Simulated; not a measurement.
Related cells compared by their Bader charge of Ag.

Cell A: Ti4AgS8 (P-3m1), 13 atoms in the cell; this is a structure built by hand that this text hasn't matched to a measured one; metallic (partly filled levels) with PBE; spin state with PBE: run without spin, k-point mesh 6×6×6 on the run's own vectors.
```
CELL_PARAMETERS angstrom
      6.85359     0.00000     0.00000
     -3.42680     5.93538     0.00000
      0.00000     0.00000     6.50470
ATOMIC_POSITIONS crystal
  Ti 0.00000 0.00000 0.00000
  S  0.16794 0.33587 0.22099
  S  0.33333 0.66667 0.78345
  Ti 0.00000 0.50000 0.00000
  S  0.16794 0.83206 0.22099
  S  0.33587 0.16794 0.77901
  Ti 0.50000 0.50000 0.00000
  S  0.66413 0.83206 0.22099
  S  0.83206 0.16794 0.77901
  Ti 0.50000 0.00000 0.00000
  S  0.66667 0.33333 0.21655
  S  0.83206 0.66413 0.77901
  Ag 0.00000 0.00000 0.50000
```

Cell B: TiAgS2 (P-3m1), 4 atoms in the cell; this is a structure built by hand that this text hasn't matched to a measured one; metallic (partly filled levels) with PBE; spin state with PBE: run without spin, k-point mesh 12×12×6 on the run's own vectors.
```yaml
crystal:
  lattice:
    - [3.50788, 0.00000, 0.00000]
    - [-1.75394, 3.03792, 0.00000]
    - [0.00000, 0.00000, 6.63057]
  atoms:
    - { symbol: Ti, position: [0.00000, 0.00000, 0.00000] }
    - { symbol: S, position: [0.33333, 0.66667, 0.21631] }
    - { symbol: S, position: [0.66667, 0.33333, 0.78369] }
    - { symbol: Ag, position: [0.00000, 0.00000, 0.50000] }
```

Plane-wave PAW calculations with the program, its default PAW set, cutoff 420 eV, 500 eV for r2SCAN. The structures are at rest with PBE; other levels are single points on them. HSE06 runs on coarser k-point meshes. Some cells are metallic or hold partly filled levels, where a hybrid on a coarse mesh is less sure. Neutral cells; Fermi-Dirac smearing of at most 0.05 eV in the solids, energies taken to zero width. The lattices are those relaxed with PBE, so at other levels the solids can be strained, which adds to the spread. No structure search was made; lower ones may exist. A dispersion term ran beside these levels; it doesn't touch the electrons. Electrons of density maxima off the nuclei are shared among the atoms. Mean over the atoms, with the range where they differ; positive means electrons lost.

**Question.** Give the Bader charge of Ag (e) at the level r2SCAN, cell by cell.

**Answer.** 
```csv
cell,r2SCAN
A,0.58
B,0.51
```

With r2SCAN the value of A exceeds that of B by 0.07 e.

**Question.** How do the other levels compare?

**Answer.** 
| system | PBE | HSE06 |
|---|---|---|
| A | 0.53 | 0.55 |
| B | 0.45 | 0.49 |

With PBE the value of A exceeds that of B by 0.08 e. With HSE06 the value of A exceeds that of B by 0.06 e.
